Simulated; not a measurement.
How the cohesive energy of antifluorite Rb₂S moves with the method

No measured value is used here.

```csv
level (code),value (eV/atom),cell (Å³/atom)
LDA,3.00,35.48
PBE,2.55,40.05
r²SCAN,2.70,39.09
B3LYP (VWN-RPA form),2.41,41.02
PBE0,2.55,39.20
```

Free atoms are spin-polarised, in the lowest state found; at levels without +SOC their spin–orbit coupling is left out.  Each level is taken at its own relaxed cell. Cutoffs and k meshes differ between the levels. The program's density-functional and Hartree–Fock values are scalar-relativistic unless marked +SOC, with PAW data made under PBE.

The program is a quantum-chemistry and plane-wave code.
